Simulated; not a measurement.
## A computed series for LaAgSO: pressure series

The parent structure is LaAgSO (space group P4/nmm, No. 129).

```cif
data_Ag2La2O2S2
_chemical_formula_sum 'La2 Ag2 S2 O2'
_space_group_name_H-M_alt 'P 1'
_space_group_IT_number 1
_cell_length_a 4.03068
_cell_length_b 4.03068
_cell_length_c 8.84995
_cell_angle_alpha 90.000
_cell_angle_beta 90.000
_cell_angle_gamma 90.000
loop_
_space_group_symop_operation_xyz
  'x, y, z'
loop_
_atom_site_label
_atom_site_type_symbol
_atom_site_fract_x
_atom_site_fract_y
_atom_site_fract_z
_atom_site_occupancy
La1 La 0.00000 0.50000 0.86141 1
La2 La 0.50000 0.00000 0.13859 1
Ag1 Ag 0.50000 0.50000 0.50000 1
Ag2 Ag 0.00000 0.00000 0.50000 1
S1 S 0.00000 0.50000 0.30805 1
S2 S 0.50000 0.00000 0.69195 1
O1 O 0.00000 0.00000 0.00000 1
O2 O 0.50000 0.50000 0.00000 1
```

Cell and atoms are relaxed at each pressure.

Calculations: PBEsol (PAW; 420 eV plane waves; no spin-orbit coupling).

Computed cases, in order: pressure −2 GPa; pressure −1 GPa; 0 GPa (base); pressure 1.8 GPa; pressure 4.2 GPa; pressure 9 GPa; pressure 18 GPa; pressure 30 GPa; pressure 45 GPa; pressure 60 GPa.

### Question
Between which two neighbouring cases does the gap turn between direct and indirect?

### Answer
Between pressure 18 GPa (1.57 eV, direct at Γ) and pressure 30 GPa (1.52 eV, indirect, Γ → Z). The whole series: pressure −2 GPa: 1.27 eV, direct at Γ; pressure −1 GPa: 1.30 eV, direct at Γ; 0 GPa (base): 1.32 eV, direct at Γ; pressure 1.8 GPa: 1.36 eV, direct at Γ; pressure 4.2 GPa: 1.40 eV, direct at Γ; pressure 9 GPa: 1.47 eV, direct at Γ; pressure 18 GPa: 1.57 eV, direct at Γ; pressure 30 GPa: 1.52 eV, indirect, Γ → Z; pressure 45 GPa: 1.19 eV, indirect, Γ → Z; pressure 60 GPa: 0.92 eV, indirect, Γ → Z.

Load acts through the strain it causes; cell and atoms are relaxed under it. Stability against distortions was not tested. No other phases were tried under pressure.
